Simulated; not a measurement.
The reference is SrTiO3 in the cubic perovskite structure (space group Pm-3m, No. 221; a = 3.891 Å).

One thing is altered: every O is replaced by Se; the structure is relaxed again.

Levels (PAW, earlier PAW set): PBEsol (420 eV, scalar-relativistic without spin-orbit coupling); r2SCAN (500 eV, scalar-relativistic without spin-orbit coupling).

The geometry is relaxed with PBEsol.

- PBEsol pressure: 0.0 GPa

### Question
Predict the pressure from r2SCAN.

### Answer
The pressure goes from zero to 2.5 GPa.

Single points use the geometry relaxed with PBEsol. Their cutoffs differ, which shifts pressures a little. Stability against distortions was not tested. As relaxed here, SrTiSe3 is a hypothetical phase, not in the database extracts checked. All final runs are without spin polarisation. Many cubic perovskites are stable only at high temperature; tilts and polar distortions were not tested. SrTiSe3 has a high density of states at the Fermi level and may be magnetic at this level.
